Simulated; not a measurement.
Some atoms of an NVE trajectory of KZnF3 (cubic perovskite), cell K8Zn8F24, with the crystal as the starting point [in the run: it stayed crystalline; mean temperature 997 K (target 1050 K); density 3.32 g/cm³, volume +22 % from the start crystal's; mean pressure -0.8 GPa against a target of 0]; time step 1.5 fs, velocity Verlet. All values below come from PBE (plane waves, PAW). On the run's last frame a denser k-mesh moved the forces by 0.008 eV/Å rms, the static pressure by 0.02 GPa and the free energy by -1 meV/atom, which shows the error of sampling Γ alone, not that of the plane-wave cutoff (420 eV).

```tsv
atom	mass (u)	x y z (Å)	v (Å/fs)	F (eV/Å)
Zn5	65.380	2.33852 1.71531 2.02100	-0.003925 -0.001612 -0.001862	-0.9290 0.7539 2.4916
Zn15	65.380	2.23950 5.96970 1.64292	0.005334 0.006847 -0.003770	0.2926 -0.1071 2.0099
Zn25	65.380	6.59018 1.94056 2.28271	0.001700 0.004726 0.006041	0.8005 0.2637 -0.8384
F26	18.998	6.14099 -0.37025 6.34619	0.006049 -0.001135 -0.007597	0.7583 0.8422 -0.0888
F28	18.998	7.07472 2.10457 4.25138	0.008271 0.003226 0.012633	-0.5799 -0.3594 0.3753
K29	39.098	4.12331 -0.72655 4.40537	0.001881 -0.000484 -0.000200	-0.0375 0.3124 -0.1301
F31	18.998	6.45520 4.27324 1.94109	-0.002151 -0.001272 -0.002646	-0.2259 -1.9373 0.2597
Zn40	65.380	6.55312 6.29255 6.31791	0.008049 0.003074 -0.003906	0.1169 -0.2981 2.0311
```

Question: Give their positions one step later.

Answer: x' = x + vΔt + FΔt²/(2m), with 1 eV/(Å·u) = 0.0096485 Å/fs².
| atom | x' y' z' (Å) |
|---|---|
| Zn5 | 2.33247 1.71302 2.01862 |
| Zn15 | 2.24755 5.97996 1.63759 |
| Zn25 | 6.59287 1.94769 2.29163 |
| F26 | 6.15049 -0.37147 6.33475 |
| F28 | 7.08680 2.10920 4.27055 |
| K29 | 4.12612 -0.72719 4.40504 |
| F31 | 6.45184 4.27022 1.93727 |
| Zn40 | 6.56522 6.29712 6.31239 |
